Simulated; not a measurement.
```
CELL_PARAMETERS angstrom
      3.85547     0.00000     0.00000
     -1.92774     3.33894     0.00000
      0.00000     0.00000    25.40710
ATOMIC_POSITIONS crystal
  Si 0.00000 0.00000 0.99993
  Si 0.00000 0.00000 0.09382
  Si 0.66667 0.33333 0.12512
  Si 0.66667 0.33333 0.21818
  Si 0.33333 0.66667 0.24950
  Si 0.33333 0.66667 0.34332
  Si 0.66667 0.33333 0.37478
  Si 0.66667 0.33333 0.46852
  Si 0.33333 0.66667 0.50000
  Si 0.33333 0.66667 0.59375
  Si 0.66667 0.33333 0.62523
  Si 0.66667 0.33333 0.71897
  Si 0.33333 0.66667 0.75043
  Si 0.33333 0.66667 0.84425
  Si 0.66667 0.33333 0.87557
  Si 0.66667 0.33333 0.96863
```

Calculation: PBE (plane waves to 420 eV, PAW). Spin–orbit coupling is left out; PBE gaps are too small against experiment. Its k-point mesh 9×9×2, Fermi–Dirac width 0.01 eV.

Question: Which polytype is this, and how does it compare with the cubic form?

Answer: Si 8H (hchhhhhc), stacking ACBCBCBC, hexagonality 75 %, space group P-6m2 (a stacking that need not occur in nature); +7.4 meV/atom against 3C, layer spacing over a = 0.8237 (ideal 0.8165).
